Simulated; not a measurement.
Model: rutile SnO2(110), 1x3 cell, 3 trilayers, lowest trilayer fixed; cell 6.8 x 9.7 Å; three cation sites carry F and three O sites H, as after HF; about 9 Å thick over the host's atoms, 18 atoms held. All values below come from PBE-D3(BJ) (plane waves to 420 eV, PAW). Sampling: 2x2x1 k points. The slab states were run without spin polarisation. No spin-orbit coupling. Slab thickness, cell and mesh are as stated and are not converged limits. Barriers come from a climbing-image nudged elastic band between relaxed ends, or a saddle search from its top (force threshold 0.05 eV/Å), without zero-point or thermal terms. The program's default check of the saddle order raised no doubt, which doesn't prove first order. The ends were relaxed from one prepared geometry each.

Elementary step: SiH4 swaps its H for the surface F. Bonds to break: Sn(19)-F(55), Si(a0)-H(a2). Bonds to form or keep: Sn(19)-H(a2), F(55)-Si(a0).

Relaxed start, atoms near the reaction:

| atom | x (Å) | y (Å) | z (Å) |
|---|---|---|---|
| O(0) | -0.090 | 0.002 | 10.455 |
| Sn(1) | 3.468 | 0.001 | 9.169 |
| Sn(2) | 6.835 | 1.614 | 9.073 |
| O(3) | 2.131 | 1.617 | 9.323 |
| O(4) | 4.771 | 1.615 | 8.892 |
| O(6) | 3.318 | 0.001 | 7.078 |
| Sn(9) | 3.415 | 1.615 | 5.794 |
| O(18) | 6.682 | 3.230 | 10.446 |
| Sn(19) | 3.470 | 3.231 | 9.166 |
| Sn(20) | 6.835 | 4.847 | 9.072 |
| O(21) | 2.132 | 4.845 | 9.315 |
| O(22) | 4.771 | 4.847 | 8.894 |
| O(23) | 0.189 | 3.231 | 7.784 |
| O(24) | 3.319 | 3.231 | 7.077 |
| Sn(27) | 3.415 | 4.846 | 5.794 |
| O(36) | -0.091 | 6.462 | 10.452 |
| Sn(37) | 3.469 | 6.462 | 9.168 |
| O(42) | 3.319 | 6.462 | 7.078 |
| F(54) | 4.047 | 0.003 | 11.068 |
| F(55) | 4.058 | 3.227 | 11.065 |
| F(56) | 4.048 | 6.461 | 11.068 |
| H(57) | 5.788 | 0.003 | 10.893 |
| H(58) | 5.782 | 3.231 | 10.887 |
| H(59) | 5.790 | 6.459 | 10.893 |
| Si(a0) | 1.272 | 3.882 | 13.296 |
| H(a1) | 1.861 | 4.834 | 12.315 |
| H(a2) | 1.586 | 2.479 | 12.909 |
| H(a3) | 1.817 | 4.167 | 14.655 |
| H(a4) | -0.212 | 4.065 | 13.324 |

Problem. Predict the barrier and the reaction energy of this step.

Solution. Barrier 0.87 eV forward and 1.29 eV back, reaction energy -0.42 eV.

Problem. How long are the bonds that change, at the top of the path?

Solution. 
```json
[
 {"pair": "Sn(19)-F(55)", "start (Å)": "1.99", "top (Å)": "2.37", "end (Å)": "4.10"},
 {"pair": "Sn(19)-H(a2)", "start (Å)": "4.26", "top (Å)": "1.98", "end (Å)": "1.72"},
 {"pair": "F(55)-Si(a0)", "start (Å)": "3.63", "top (Å)": "1.98", "end (Å)": "1.65"},
 {"pair": "Si(a0)-H(a2)", "start (Å)": "1.49", "top (Å)": "1.60", "end (Å)": "2.62"}
]
```
